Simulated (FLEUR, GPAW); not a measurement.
A GPAW input for a self-consistent single point of Li2Se (P1, 3 atoms in the cell) (DFT PBE, plane waves, GPAW PAW datasets PBE (gpaw-data 1.0.1)):

```python
from ase import Atoms
from ase.units import GPa
from gpaw import GPAW

atoms = Atoms(['Li', 'Li', 'Se'],
              cell=[[0.000000, 2.940000, 2.940000],
                    [2.940000, 0.000000, 2.940000],
                    [2.940000, 2.940000, 0.000000]],
              positions=[[1.450737, 1.457893, 1.491621],
                         [4.403688, 4.427681, 4.373359],
                         [0.025575, -0.005574, 0.015020]],
              pbc=True)

calc = GPAW(mode={'name': 'pw', 'ecut': 550},
            xc='PBE',
            kpts=(5, 5, 5),
            occupations={'name': 'fermi-dirac', 'width': 0.02},
            nbands=-6,
            convergence={'density': 1e-05, 'bands': -4},
            symmetry={'symmorphic': False, 'tolerance': 0.0005},
            maxiter=150,
            txt='-')

atoms.calc = calc

energy = atoms.get_potential_energy()
print('Energy (eV):', round(energy, 6))
forces = atoms.get_forces()
print('Forces (eV/Ang):')
print(forces.round(5))
stress = atoms.get_stress()
print('Stress (GPa, Voigt):', (stress / GPa).round(4))
```

**Question.** Give the FLEUR input for the same structure, mesh, smearing and functional.

**Answer.** This is the input that was run; spellings and numerical settings could be chosen otherwise.

Input of the input generator:

```
Li2Se crystal
&input film=f /
0.0000000000 2.9400000000 2.9400000000
2.9400000000 0.0000000000 2.9400000000
2.9400000000 2.9400000000 0.0000000000
1.8897261246
1.0 1.0 1.0

3
3 0.2548940000 0.2524600000 0.2409880000
3 0.7478490000 0.7396880000 0.7581650000
34 -0.0027430000 0.0078520000 0.0008470000

&comp jspins=1 /
&kpt div1=5 div2=5 div3=5 /
&end /
```

```xml
<?xml version="1.0" encoding="UTF-8" standalone="no"?>
<fleurInput fleurInputVersion="0.39">
   <comment>
      Li2Se crystal                                                                                       
   </comment>
   <calculationSetup>
      <cutoffs Kmax="3.8" Gmax="11.4" GmaxXC="11.4" numbands="0"/>
      <scfLoop itmax="100" minDistance="0.00001" maxIterBroyd="40" imix="Anderson" alpha="0.05" precondParam="0.0" spinf="2.0"/>
      <coreElectrons ctail="T" frcor="F" kcrel="0" coretail_lmax="0"/>
      <xcFunctional name="pbe" relativisticCorrections="F"/>
      <magnetism jspins="1"/>
      <soc l_soc="F" theta="0.0" phi="0.0" spav="F"/>
      <expertModes spex="0" secvar="F"/>
      <geometryOptimization l_f="T" forcealpha="1.0" forcemix="BFGS" epsdisp="0.00001" epsforce="0.00001"/>
      <ldaU l_linMix="F" mixParam="0.05" spinf="1.0"/>
   </calculationSetup>
   <cell>
      <bzIntegration valenceElectrons="18.0" mode="hist" fermiSmearingEnergy="0.00073499">
         <kPointListSelection listName="default-1"/>
         <!-- k-points included here -->
         <xi:include xmlns:xi="http://www.w3.org/2001/XInclude" href="kpts.xml"> </xi:include>
      </bzIntegration>
      <!-- symmetry operations included here -->
      <xi:include xmlns:xi="http://www.w3.org/2001/XInclude" href="sym.xml"> </xi:include>
      <bulkLattice scale="1.0">
         <bravaisMatrix>
            <row-1>    0.0000000000000000     5.5557948063239992     5.5557948063239992</row-1>
            <row-2>    5.5557948063239992     0.0000000000000000     5.5557948063239992</row-2>
            <row-3>    5.5557948063239992     5.5557948063239992     0.0000000000000000</row-3>
         </bravaisMatrix>
      </bulkLattice>
   </cell>
   <atomSpecies>
      <species name="Lithium (Li)" element="Li" atomicNumber="3">
         <mtSphere radius="1.62" gridPoints="559" logIncrement="0.017"/>
         <atomicCutoffs lmax="6" lnonsphr="4"/>
         <electronConfig flipSpins="F">
            <coreConfig>(1s1/2)</coreConfig>
            <valenceConfig>(2s1/2)</valenceConfig>
            <stateOccupation state="(2s1/2)" spinUp="0.5" spinDown="0.5"/>
         </electronConfig>
         <energyParameters s="2" p="2" d="3" f="4"/>
      </species>
      <species name="Selenium (Se)" element="Se" atomicNumber="34">
         <mtSphere radius="2.68" gridPoints="925" logIncrement="0.014"/>
         <atomicCutoffs lmax="10" lnonsphr="8"/>
         <electronConfig flipSpins="F">
            <coreConfig>(1s1/2) (2s1/2) (2p1/2) (2p3/2) (3s1/2) (3p1/2) (3p3/2)</coreConfig>
            <valenceConfig>(4s1/2) (3d3/2) (3d5/2) (4p1/2) (4p3/2)</valenceConfig>
            <stateOccupation state="(4p1/2)" spinUp="0.6666666666667" spinDown="0.6666666666667"/>
            <stateOccupation state="(4p3/2)" spinUp="1.3333333333333" spinDown="1.3333333333333"/>
         </electronConfig>
         <energyParameters s="4" p="4" d="3" f="4"/>
         <lo type="HELO" l="2" n="4" eDeriv="0"/>
      </species>
   </atomSpecies>
   <atomGroups>
      <atomGroup species="Lithium (Li)">
         <relPos label="                   1">.2548940000 .2524600000 .2409880000</relPos>
         <force calculate="T" relaxXYZ="TTT"/>
      </atomGroup>
      <atomGroup species="Lithium (Li)">
         <relPos label="                   2">-.2521510000 -.2603120000 -.2418350000</relPos>
         <force calculate="T" relaxXYZ="TTT"/>
      </atomGroup>
      <atomGroup species="Selenium (Se)">
         <relPos label="                   3">-.0027430000 .0078520000 .0008470000</relPos>
         <force calculate="T" relaxXYZ="TTT"/>
      </atomGroup>
   </atomGroups>
   <output dos="F" band="F" slice="F">
      <checks vchk="F" cdinf="F"/>
      <bandDOS minEnergy="-.5*Htr" maxEnergy="0.5*Htr" sigma="0.015" storeEVData="T"/>
      <vacuumDOS vacdos="F" integ="F" star="F" nstars="0" locx1="0.0" locy1="0.0" locx2="0.0" locy2="0.0" nstm="0" tworkf="0.0"/>
      <unfoldingBand unfoldBand="F" supercellX="1" supercellY="1" supercellZ="1"/>
      <plotting iplot="0" polar="F">
         <plot TwoD="T" vec1="  1.0  0.0  0.0" vec2="  0.0  1.0  0.0" vec3="  0.0  0.0  1.0" zero="  0.0  0.0  0.0" file="plot"/>
      </plotting>
      <chargeDensitySlicing numkpt="0" minEigenval="0.0" maxEigenval="0.0" nnne="0" pallst="F"/>
      <specialOutput eonly="F"/>
      <magneticCircularDichroism mcd="F" energyLo="-10.0" energyUp="0.0"/>
   </output>
  <!-- We include the file relax.xml here to enable relaxations (see documentation) -->
  <xi:include xmlns:xi="http://www.w3.org/2001/XInclude" href="relax.xml"> <xi:fallback/> </xi:include>
</fleurInput>
```

Basis, cutoffs, solver keys and any potentials are the target program's own. This input uses DFT, PBE, all-electron FLAPW (FLEUR), scalar-relativistic valence.

The starting cell has typed, rounded lattice constants, without a prior relaxation at this level. Its atoms were displaced at random from the sites of space group no. 225. For this run, on top of that: lattice scaled by 0.98.
